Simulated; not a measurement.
## Mg2Si: response to strain

The parent structure is Mg$_{2}$Si (space group Fm-3m, No. 225; a = 6.3648 Å). Axes: x, y, z lie along the cube axes.

Strains are applied to the cell and any free atomic positions relax; under biaxial strain the out-of-plane vector relaxes too; under stress the whole cell relaxes.

Levels (PAW): PBE (420 eV, no spin-orbit coupling); PBEsol (420 eV, scalar-relativistic without spin-orbit coupling).

The base cell above is that of PBE; each level relaxes its own structures.

Notes on the quantities. energy relative to the base: free energy F.

```json
[
 {"case": "biaxial strain +4.14 %, plane normal [111], relaxed out of plane", "energy relative to the base, PBE": "+26 meV/atom", "energy relative to the base, PBEsol": "+27 meV/atom"},
 {"case": "isotropic strain −3.79 %", "energy relative to the base, PBE": "+53 meV/atom", "energy relative to the base, PBEsol": "+53 meV/atom"},
 {"case": "isotropic strain −0.34 %", "energy relative to the base, PBE": "+0.4 meV/atom", "energy relative to the base, PBEsol": "+0.4 meV/atom"},
 {"case": "tensor shear ε_xy = −0.46 %", "energy relative to the base, PBE": "+0.2 meV/atom", "energy relative to the base, PBEsol": "+0.3 meV/atom"},
 {"case": "uniaxial stress, 5 GPa tension along x", "energy relative to the base, PBE": "+17 meV/atom", "energy relative to the base, PBEsol": "+16 meV/atom"}
]
```

The two levels differ by at most about 0.8 meV/atom, which may come partly from their different k-meshes (9×9×9 for PBE, 13×13×13 for PBEsol) and not from the functionals. They put the cases in the same order.

The meshes were chosen for an insulator and are coarse wherever the load closes the gap. Beyond what the load breaks, stability against distortions was not tested. The final runs are not spin-polarised.
